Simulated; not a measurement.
N on the 1x1 (001) (indexed on the two-atom tetragonal cell) surface of TiAl (cut with top plane Al), one in a 2x2 cell, energies for each (31.9 Å²). Energies are against ½ N2(g), without zero-point or thermal terms; each row is named by its start, and symmetry kept N from moving sideways off that site, so a row need not be a stable resting place.

Computed with PBE (plane waves to 420 eV, PAW).

Question: Which site binds most strongly?
A) top Al
B) bridge Al-Al (span 2.8 Å)
C) hollow Al-Al-Al-Al over Ti at depth 1.9 Å

Answer: C, hollow Al-Al-Al-Al over Ti at depth 1.9 Å. Adsorption energies: hollow Al-Al-Al-Al over Ti at depth 1.9 Å -1.06 eV; bridge Al-Al (span 2.8 Å) 0.38 eV; top Al 2.79 eV.
